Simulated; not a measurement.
The reference is SnSe₂ in the CdI2 type structure (space group P-3m1, No. 164; a = 3.826 Å, c = 6.231 Å; layered, stacked along the Cartesian z axis).

All numbers come from r2SCAN+rVV10, no SOC.

For the base:

- Gap character = indirect, K–Γ (71 % along) → k = (0, -1/2, 1/3) in the run's primitive reciprocal basis (band edges as found on a 10×10×6 k-mesh and the band path, so their positions are approximate)
- Pressure = 0.00 GPa

Modification: an isotropic linear strain of −3.35 %, atoms relaxed at fixed cell.

Problem. What happens to the energy relative to the base?

Solution. The energy grows by 38 meV/atom.

Problem. How does this affect the pressure?

Solution. The pressure (mean of the normal stresses, compression positive) goes from zero to 5.30 GPa.

Problem. Predict the new largest internal atomic displacement.

Solution. The largest internal atomic displacement comes out as 0.080 Å.

Stability against distortions was not tested.
